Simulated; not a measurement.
A structure of ZrSe2 on ZrSe2 (ZrSe2 octahedral (1T); facing atoms over hollows or bridges) off equilibrium:

```
CELL_PARAMETERS angstrom
      3.75505     0.00000     0.00000
     -1.87752     3.25197     0.00000
      0.00000     0.00000    27.42000
ATOMIC_POSITIONS crystal
  Se 0.66667 0.33333 0.32823
  Zr 0.00000 0.00000 0.38585
  Se 0.33333 0.66667 0.44347
  Se 0.66667 0.33333 0.55653
  Zr 0.00000 0.00000 0.61415
  Se 0.33333 0.66667 0.67177
```

The numbers are results of PBE+D3(BJ) (plane waves to 420 eV, PAW), not measurements. Spin–orbit coupling is left out. Its k-point mesh 9×9×1, Fermi–Dirac width 0.01 eV. A dipole correction is on.

Problem. What forces act on the atoms (eV/Å, in the order given)?

Solution. 
```tsv
atom	Fx	Fy	Fz
Se1	0.000	0.000	-0.134
Zr2	0.000	0.000	0.050
Se3	0.000	0.000	0.186
Se4	0.000	0.000	-0.186
Zr5	0.000	0.000	-0.049
Se6	0.000	0.000	0.134
```
